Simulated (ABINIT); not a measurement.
Worked example: self-consistent single point of MgSe (Fm-3m, 2 atoms in the cell) in ABINIT.

Method of the run: PBE, spin-orbit coupling, PAW (JTH v2.0 PBE PAW) (plane waves; ABINIT).

```
CELL_PARAMETERS angstrom
      0.00000     2.70256     2.70256
      2.70256     0.00000     2.70256
      2.70256     2.70256     0.00000
ATOMIC_POSITIONS crystal
  Mg 0.00000 0.00000 0.00000
  Se 0.50000 0.50000 0.50000
```

Reference input (self-consistent single point, DFT, PBE, plane waves, PAW (JTH v2.0 PBE PAW)): pseudos = [Mg.GGA_PBE-JTH.xml, Se.GGA_PBE-JTH.xml]; ecut = 20 Ha; pawecutdg = 40 Ha; occopt = 1; ngkpt = 9 9 9; nshiftk = 1; shiftk = 0 0 0; potentials = JTH v2.0 PBE PAW; nband = 11; kptopt = 1; nstep = 100; toldfe = 1e-09 Ha. This run's input differs from it in these lines:

```diff
@@ -17,5 +17,7 @@
 pawecutdg 40
+nspinor 2
+nspden 1
 occopt 1
-nband 11
-kptopt 1
+nband 22
+kptopt 4
 ngkpt 9 9 9
```

Log, with long lists cut:

```
--- !BeginCycle
solver: {iscf: 17, nstep: 100, nline: 4, wfoptalg: 10, }
tolerances: {toldfe: 1.00E-09, }
...

     iter   Etot(hartree)      deltaE(h)  residm     nres2
 ETOT  1  -71.592000832102    -7.159E+01 6.369E+00 2.973E+00
 ETOT  2  -73.259955738099    -1.668E+00 1.306E-02 2.397E+00
 ETOT  3  -73.246465479506     1.349E-02 7.117E-03 5.820E-01
 ETOT  4  -73.243791158377     2.674E-03 3.059E-03 2.571E-02
 ETOT  5  -73.243949847521    -1.587E-04 2.064E-03 2.137E-03
   [... 2 lines left out ...]
 ETOT  8  -73.243953387497    -9.347E-08 5.379E-05 1.096E-06
 ETOT  9  -73.243953384937     2.560E-09 4.665E-05 3.252E-07
 ETOT 10  -73.243953384054     8.827E-10 1.164E-05 3.541E-09
 ETOT 11  -73.243953384082    -2.798E-11 2.101E-05 1.206E-10
 At SCF step   11, etot is converged :
  for the second time, diff in etot=  2.798E-11 < toldfe=  1.000E-09

 Cartesian components of stress tensor (hartree/bohr^3)
  sigma(1 1)= -1.30208012E-04  sigma(3 2)=  0.00000000E+00
  sigma(2 2)= -1.30208012E-04  sigma(3 1)=  0.00000000E+00
  sigma(3 3)= -1.30208012E-04  sigma(2 1)=  0.00000000E+00

 ----iterations are completed or convergence reached----

 reduced coordinates (array xred) for    2 atoms
       0.000000000000      0.000000000000      0.000000000000
       0.500000000000      0.500000000000      0.500000000000
 cartesian forces (eV/Angstrom) at end:
    1     -0.00000000000000    -0.00000000000000    -0.00000000000000
    2     -0.00000000000000    -0.00000000000000    -0.00000000000000
 frms,max,avg= 0.0000000E+00 0.0000000E+00   0.000E+00  0.000E+00  0.000E+00 e/A
   [... lines left out ...]
 Fermi (or HOMO) energy (hartree) =   0.10413   Average Vxc (hartree)=  -0.35586
   [... lines left out ...]
local_psp           : -4.86794502463423E+01
total_energy        : -7.32439476434079E+01
total_energy_eV     : -1.99306917474651E+03
...

-Cartesian components of stress tensor (GPa)         [Pressure=  3.8309E+00 GPa]
- sigma(1 1)= -3.83085133E+00  sigma(3 2)=  0.00000000E+00
- sigma(2 2)= -3.83085133E+00  sigma(3 1)=  0.00000000E+00
- sigma(3 3)= -3.83085133E+00  sigma(2 1)=  0.00000000E+00

 Calculation completed.
```

The run converged in 11 iterations. 

The starting cell comes from a database of computed structures (which also holds hypothetical and non-ambient phases and stackings), without a prior relaxation at this level. Its lattice was rescaled by a random factor within 2.5 % of one. With a pressure of about 4 GPa the cell is away from its equilibrium volume at this level.

These are the values that this program gave, and no reference: the one-centre exchange-correlation terms come from a truncated expansion.
